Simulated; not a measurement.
## TaC, response to strain

Consider TaC in the rock salt structure (space group Fm-3m, No. 225; a = 4.463 Å; relaxed with 0.1 eV smearing). Axes: x, y, z lie along the cube axes.

Strains are applied to the cell and any free atomic positions relax; under biaxial strain the out-of-plane vector relaxes too; under stress the whole cell relaxes.

Computed with Kohn–Sham DFT with the r2SCAN functional, run with PAW and 500 eV plane waves, without spin-orbit coupling, earlier PAW set.

Notes on the quantities. energy relative to the base: free energy F; pressure: mean of the normal stresses, compression positive.

| case | space group | energy relative to the base | pressure |
|---|---|---|---|
| base | Fm-3m (No. 225) | 0 meV/atom | 0.0 GPa |
| biaxial strain −3.51 %, plane normal [001], relaxed out of plane | I4/mmm (No. 139) | +81 meV/atom | 24.2 GPa |
| biaxial strain −0.66 %, plane normal [001], relaxed out of plane | I4/mmm (No. 139) | +2.6 meV/atom | 3.8 GPa |
| biaxial strain −4.02 %, plane normal [110], relaxed out of plane | Immm (No. 71) | +87 meV/atom | 21.9 GPa |
| isotropic strain +1.74 % | Fm-3m (No. 225) | +30 meV/atom | -15.7 GPa |
| isotropic strain +5.07 % | Fm-3m (No. 225) | +0.232 eV/atom | -36.8 GPa |
| uniaxial stress, 5 GPa tension along z | I4/mmm (No. 139) | +1.3 meV/atom | – |
| tensor shear ε_xy = −2.13 % | Immm (No. 71) | (withheld) | (withheld) |
| uniaxial stress, 8 GPa compression along x | I4/mmm (No. 139) | +2.9 meV/atom | – |
| tensor shear ε_xy = −0.62 % | Immm (No. 71) | +1.0 meV/atom | 0.0 GPa |

Task: Some entries are withheld; estimate them.

Result: 
- tensor shear ε_xy = −2.13 %, energy relative to the base: +12 meV/atom
- tensor shear ε_xy = −2.13 %, pressure: 0.2 GPa

Beyond what the load breaks, stability against distortions was not tested. The final runs are not spin-polarised. An odd electron count without spin: TaC.
